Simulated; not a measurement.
Consider ScCuO$_{2}$ (space group P6_3/mmc, No. 194; a = 3.203 Å, c = 11.284 Å). Axes: x lies along a and z along c of the hexagonal cell.

Method: PBEsol, PAW, cutoff 420 eV, no SOC.

The change: tensor shear ε_xz = +1.20 % (engineering shear γ = 0.0240); the atoms relax in the strained cell.

Task: Predict the stress tensor and what it implies for the stiffness.

Result: Stress of the strained cell less that of the base (GPa, compression positive):
```
  -0.02    0.00   -0.47
   0.00   -0.02    0.00
  -0.47    0.00   -0.07
```

Then −Δσ/γ with γ = 2ε = 0.0240 gives relaxed-ion elastic constants: C55 ≈ 20 GPa.

Stability against distortions was not tested. No Hubbard U is applied. The final runs are not spin-polarised.
